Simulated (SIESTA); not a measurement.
## A self-consistent single point of AuAl₂ (P1, 3 atoms in the cell) with SIESTA

Method of the run: SIESTA with GGA PBE, numerical atomic orbitals DZP, PseudoDojo PBE standard norm-conserving potentials (rewritten from UPF to PSML).

Input as run:

```
# files in the folder: Al.psml Au.psml (PseudoDojo PBE standard)
SystemName  AuAl2
SystemLabel aual2

NumberOfAtoms                3
NumberOfSpecies              2
%block ChemicalSpeciesLabel
  1 13 Al
  2 79 Au
%endblock ChemicalSpeciesLabel
LatticeConstant              4.242641 Ang
%block LatticeVectors
     0.000000000    0.707106729    0.707106729
     0.707106729    0.000000000    0.707106729
     0.707106729    0.707106729    0.000000000
%endblock LatticeVectors
AtomicCoordinatesFormat      Bohr
%block AtomicCoordinatesAndAtomicSpecies
     2.772823489    2.835864752    2.851029804  1
     8.489452885    8.525797988    8.487876854  1
     0.076080374   -0.023305992   -0.000549910  2
%endblock AtomicCoordinatesAndAtomicSpecies

XC.functional                GGA
XC.authors                   PBE
PAO.BasisSize                DZP
PAO.EnergyShift              0.005 Ry
MeshCutoff                   400 Ry
%block kgrid.MonkhorstPack
    8   0   0  0.0
    0   8   0  0.0
    0   0   8  0.0
%endblock kgrid.MonkhorstPack
OccupationFunction           MP
OccupationMPOrder            0
ElectronicTemperature        100.0 meV

MaxSCFIterations             150
SCF.Mixer.Method             Broyden
SCF.Mixer.Weight             0.25
SCF.Mixer.History            8
SCF.DM.Tolerance             1.0E-05
Diag.ParallelOverK           true
WriteForces                  true
```

The program printed (abridged):

```
reinit: Reading from file input.fdf

reinit: System Name: AuAl2
reinit: System Label: aual2

coor:   Atomic-coordinates input format  =     Cartesian coordinates
coor:                                            (in Bohr units)

siesta: Atomic coordinates (Bohr) and species
siesta:      2.77282   2.83586   2.85103  1        1
siesta:      8.48945   8.52580   8.48788  1        2
siesta:      0.07608  -0.02331  -0.00055  2        3

siesta: System type = bulk

initatomlists: Number of atoms, orbitals, and projectors:      3    45    61

siesta: ******************** Simulation parameters ****************************
redata: Spin configuration                          = none
redata: Time-Reversal Symmetry                      = T
redata: Number of Atomic Species                    =        2
redata: Mesh Cutoff                                 =   400.0000 Ry
redata: Net charge of the system                    =     0.0000 |e|
redata: Min. number of SCF Iter                     =        0
redata: Max. number of SCF Iter                     =      150
redata: SCF convergence failure will abort job
redata: SCF mix quantity                            = Hamiltonian
redata: Mix DM or H after convergence               =   F
redata: Recompute H after scf cycle                 =   F
redata: Mix DM in first SCF step                    =   T
redata: No kicks to SCF
redata: DM Mixing Weight for Kicks                  =     0.5000
redata: Require Harris convergence for SCF          =   F
redata: Harris energy tolerance for SCF             =     0.000100 eV
redata: Require DM convergence for SCF              =   T
redata: DM tolerance for SCF                        =     0.000010
redata: Require EDM convergence for SCF             =   F
redata: EDM tolerance for SCF                       =     0.001000 eV
redata: Require H convergence for SCF               =   T
redata: Hamiltonian tolerance for SCF               =     0.001000 eV
redata: Require (free) Energy convergence for SCF   =   F
redata: (free) Energy tolerance for SCF             =     0.000100 eV
redata: Using DFT-D3 dispersion                     =   F
redata: Using Saved Data (generic)                  =   F
redata: Method of Calculation                       = Diagonalization
redata: Electronic Temperature                      =  1160.4518 K
redata: Number of TDED substeps                     =        3
redata: Dynamics option                             = Single-point calculation
redata: Save all siesta data in one NC              =   F
redata: ***********************************************************************

%block SCF.Mixers
  Broyden
%endblock SCF.Mixers

%block SCF.Mixer.Broyden
  # Mixing method
  method broyden

  # Mixing options
  weight 0.2500
  weight.linear 0.2500
  weight.prime 0.2500
  history 8
%endblock SCF.Mixer.Broyden

DM_history_depth set to one: no extrapolation allowed by default for geometry relaxation
Size of DM history Fstack: 1
Total number of electrons:    25.000000
Total ionic charge:    25.000000

* ProcessorY, Blocksize:    1  46

* Orbital distribution balance (max,min):    45    45

k-point displ. along   1 input, could be:     0.00    0.50
k-point displ. along   2 input, could be:     0.00    0.50
k-point displ. along   3 input, could be:     0.00    0.50
 Kpoints in:          320 . Kpoints trimmed:          296

siesta: k-grid: Number of k-points = 296
siesta: k-points from Monkhorst-Pack grid
siesta: k-cutoff (effective) =    16.971 Ang
siesta: k-point supercell and displacements
siesta: k-grid:     8     0     0      0.000
siesta: k-grid:     0     8     0      0.000
siesta: k-grid:     0     0     8      0.000

diag: Algorithm                                     = D&C
diag: Parallel over k                               =   F
diag: Use parallel 2D distribution                  =   F
diag: Parallel block-size                           = 46
diag: Parallel distribution                         =     1 x     1
diag: Used triangular part                          = Lower
diag: Absolute tolerance                            =  0.100E-15
diag: Orthogonalization factor                      =  0.100E-05
diag: Memory factor                                 =  1.0000

superc: Internal auxiliary supercell:     7 x     7 x     7  =     343
superc: Number of atoms, orbitals, and projectors:   1029  15435  20923

                        Single-point calculation

superc: Internal auxiliary supercell:     7 x     7 x     7  =     343
superc: Number of atoms, orbitals, and projectors:   1029  15435  20923

outcell: Unit cell vectors (Ang):
        0.000000    3.000000    3.000000
        3.000000    0.000000    3.000000
        3.000000    3.000000    0.000000

outcell: Cell vector modules (Ang)   :    4.242641    4.242641    4.242641
outcell: Cell angles (23,13,12) (deg):     60.0000     60.0000     60.0000
outcell: Cell volume (Ang**3)        :     54.0000
new_DM -- step:     1
Initializing Density Matrix...

Attempting to read DM from file... Failed...
DM filled with atomic data:

InitMesh: MESH = 48 x 48 x 48 = 110592
InitMesh: Mesh cutoff (required, used) =   400.000   530.644 Ry

stepf: Methfessel-Paxton step function
       Using Hermite-Gauss polynomials of order  0

        iscf     Eharris(eV)        E_KS(eV)     FreeEng(eV)     dDmax    Ef(eV) dHmax(eV)
   scf:    1    -4086.461382    -4141.473876    -4141.475173  1.521506 -3.238304 26.286961
   scf:    2    -4164.631442    -4159.108444    -4159.114075  0.537034 -3.955578  1.009265
   scf:    3    -4159.137964    -4159.126950    -4159.132821  0.029195 -3.985615  0.270919
   scf:    4    -4159.129974    -4159.129687    -4159.135688  0.032047 -4.022792  0.214825
   scf:    5    -4159.131405    -4159.130905    -4159.136838  0.006495 -4.020352  0.010929
   scf:    6    -4159.130871    -4159.130905    -4159.136812  0.001612 -4.020443  0.033979
   [... 6 lines left out ...]
   scf:   13    -4159.130933    -4159.130933    -4159.136846  0.000028 -4.021780  0.000131
   scf:   14    -4159.130933    -4159.130933    -4159.136846  0.000019 -4.021784  0.000094
   scf:   15    -4159.130933    -4159.130933    -4159.136846  0.000014 -4.021786  0.000070
   scf:   16    -4159.130933    -4159.130933    -4159.136846  0.000011 -4.021788  0.000053
   scf:   17    -4159.130933    -4159.130933    -4159.136846  0.000008 -4.021789  0.000040

SCF Convergence by DM+H criterion
max |DM_out - DM_in|         :     0.0000081625
max |H_out - H_in|      (eV) :     0.0000397601
SCF cycle converged after 17 iterations

Using DM_out to compute the final energy and forces

siesta: E_KS(eV) =            -4159.1309

siesta: E_KS - E_eggbox =     -4159.1309

siesta: Atomic forces (eV/Ang):
     1    0.358960   -0.058874   -0.079476
     2    0.192860   -0.126825    0.074934
     3   -0.551303    0.184922    0.004038
   Tot    0.000517   -0.000777   -0.000504
   Max    0.551303
   Res    0.243967    sqrt( Sum f_i^2 / 3N )
   Max    0.551303    constrained

Stress tensor Voigt[x,y,z,yz,xz,xy] (kbar):      -37.13      -38.91      -39.08       -5.87       -2.42        4.98
(Free)E + p*V (eV/cell)    -4157.8435
Target enthalpy (eV/cell)    -4159.1368

siesta: Program's energy decomposition (eV):
siesta: Ebs     =      -761.831676
siesta: Eions   =      5366.273092
siesta: Ena     =       642.827690
siesta: Ekin    =      1191.323099
siesta: Enl     =        90.924387
siesta: Eso     =         0.000000
siesta: Edftu   =         0.000000
siesta: DEna    =        46.936969
siesta: DUscf   =         2.159204
siesta: DUext   =         0.000000
siesta: Ex      =      -717.402681
siesta: Ec      =       -49.626510
siesta: Exc     =      -767.029191
siesta: Eharris =     -4159.130933
siesta: Etot    =     -4159.130933
siesta: FreeEng =     -4159.136846

siesta: Atomic forces (eV/Ang):
siesta:      1    0.358960   -0.058874   -0.079476
siesta:      2    0.192860   -0.126825    0.074934
siesta:      3   -0.551303    0.184922    0.004038
siesta: ----------------------------------------
siesta:    Tot    0.000517   -0.000777   -0.000504

siesta: Stress tensor (static) (eV/Ang**3):
siesta:    -0.023177    0.003110   -0.001509
siesta:     0.003110   -0.024284   -0.003664
siesta:    -0.001509   -0.003664   -0.024391

siesta: Cell volume =         54.000000 Ang**3

siesta: Pressure (static):
siesta:                Solid            Molecule  Units
siesta:           0.00026085          0.00019858  Ry/Bohr**3
siesta:           0.02395059          0.01823273  eV/Ang**3
siesta:          38.37307653         29.21206017  kBar
```

The run converged in 17 iterations.

The starting cell has typed, rounded lattice constants, without a prior relaxation at this level. Its atoms were displaced at random from the sites of space group no. 225. Values carry the incompleteness of an atom-centred basis. With a pressure of about 4 GPa the cell is away from its equilibrium volume at this level.

Cost on one core of a shared machine: roughly 60 s.
